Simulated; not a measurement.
Start from LiTaO₃ (space group R3c, No. 161).

```
LiTaO3
1.0
    2.56833     1.48282     4.60031
   -2.56833     1.48282     4.60031
    0.00000    -2.96565     4.60031
Li Ta O
2 2 6
Direct
  0.70482   0.70482   0.70482
  0.20482   0.20482   0.20482
  0.98786   0.98786   0.98786
  0.48786   0.48786   0.48786
  0.62250   0.87186   0.26267
  0.87186   0.26267   0.62250
  0.26267   0.62250   0.87186
  0.76267   0.37186   0.12250
  0.37186   0.12250   0.76267
  0.12250   0.76267   0.37186
```

Cartesian axes are those of the cell as printed.

Method: Kohn–Sham DFT with the r2SCAN functional, run with PAW and 500 eV plane waves, scalar-relativistic without spin-orbit coupling.

It is then changed as follows: uniaxial strain ε_xx = −0.55 %, all other strain components held at zero, atoms relaxed at fixed cell.

Problem. Predict the stress tensor and what it implies for the stiffness.

Solution. Stress of the strained cell less that of the base (GPa, compression positive):
```
   1.35    0.00    0.00
   0.00    0.32   -0.04
   0.00   -0.04    0.48
```

Then −Δσ_ii/ε with ε = -0.0055 gives relaxed-ion elastic constants: C11 ≈ 245 GPa, C12 ≈ 57 GPa and C13 ≈ 88 GPa.

No phonon test of stability was made.
